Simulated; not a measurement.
Consider an 8-atom supercell of Al in the fcc (Cu type) structure (space group Fm-3m, No. 225; a = 3.991 Å) at its relaxed geometry.

All numbers come from r2SCAN (PAW, no SOC), earlier PAW set.

Base values:

Pressure: -0.3 GPa (not zero because the lattice was relaxed on a denser k-mesh; the supercells with and without the defect both use 7×7×7)

Now apply this change: a neutral Zn on a Al site, atoms relaxed at fixed cell, starting from a slightly rattled geometry.

Q: Estimate the effect on the pressure and largest displacement of a host atom from its site in the perfect cell.

A: The pressure falls by 0.6 GPa (-0.3 GPa → -0.9 GPa); the largest displacement of a host atom from its site in the perfect cell amounts to 0.00 Å, because symmetry fixes every site in this small cell. In a larger cell the neighbours of Zn are free to move.

The cell is small, so the values are those of an ordered compound at a high defect concentration; dilute-limit values will differ. The defect cell is not spin-polarised.
